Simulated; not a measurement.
Here is the system:

```yaml
crystal:
  lattice:
    - [3.16256, 0.00000, 0.00000]
    - [0.00000, 3.16256, 0.00000]
    - [1.58128, -1.58128, 2.09319]
  atoms:
    - { symbol: Al, position: [0.00000, 0.00000, 0.00000] }
    - { symbol: N, position: [0.75000, 0.75000, 0.50000] }
```

No spin polarisation.

Level of theory: LDA, PAW, cutoff 420 eV, no spin-orbit coupling. k-mesh 13×13×13 (Γ-centred); smearing 0.05 eV (Fermi–Dirac).

**Question.** Predict the smallest direct gap, gap character and electron mass.

**Answer.** 
```json
{
  "smallest_direct_gap": "4.00 eV",
  "gap_character": "indirect, Γ → M",
  "electron_mass": "0.48 mₑ along k, 0.35 mₑ across (at M)"
}
```

The cells carry an imposed strain or load. Masses are band curvatures over ±0.01 Å⁻¹ around the edge. Along k means along the line from Γ to the band edge. Stability against distortions was not tested. The cell was made from AlN in the zinc blende structure (space group F-43m, No. 216) by this change: biaxial strain +3.00 %, plane normal [001], relaxed out of plane. This is not the structure that AlN has at room temperature and ambient pressure.
